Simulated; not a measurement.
ZnSe in the zinc blende type, held in plane at the (110) lattices named and relaxed along the normal at PBE; compressive side. Left out are strains over 5 %, unequal in-plane strains and gaps under 0.1 eV.

Levels used, each named beside its values: PBE (plane waves to 420 eV, PAW); HSE06 (plane waves to 420 eV, PAW). Geometries and values that name no level are of the first. Spin–orbit coupling is left out; PBE gaps are too small against experiment. HSE06 ran on meshes of its own (5×4×5); its edges and gaps are taken over the mesh and over extra points off it, mostly where PBE has its edges.

| in-plane lattice of | in-plane strain (%) | HSE06 gap (eV) |
|---|---|---|
| Si | -4.560 | 2.19 |
| AlP | -3.910 | 2.22 |
| GaAs -2 % | -1.750 | 2.27 |
| BeTe | -1.200 | 2.27 |
| MgS | -0.6000 | 2.27 |
| AlAs | -0.06000 | 2.26 |

Problem. Does y = a + b x describe these rows, with x the second column and y the third?

Solution. Poorly. Fitted to all rows but the one at x = -0.6000, it gives a = 2.281 and b = 0.0168 and misses them by 0.015 (root mean square), 18 % of their range.
